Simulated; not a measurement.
## Response to strain in BAs

Consider BAs in the zinc blende structure (space group F-43m, No. 216; a = 4.809 Å). Axes: x, y, z lie along the cube axes.

Strains are applied to the cell and any free atomic positions relax; under biaxial strain the out-of-plane vector relaxes too.

The values are results of plane-wave PAW DFT at the PBE level (unnamed code 420 eV), without spin-orbit coupling, not measurements.

```tsv
biaxial strain, plane normal [001], relaxed out of plane (%)	out-of-plane strain (%)
0	0.00
0.5	-0.24
1	?
1.5	-0.71
2	-0.95
2.5	-1.19
3	-1.43
```

### Question
Fit ε⊥ = −νε + γε² (strains in %) to the rows shown and predict the withheld row.

### Answer
Least squares on the printed values gives ν = 0.47 (the biaxial Poisson response) and γ = -0.001 (largest residual 0.00 %); this predicts -0.47 %, and the run gives -0.47 %, in agreement.

Stability against distortions was not tested.
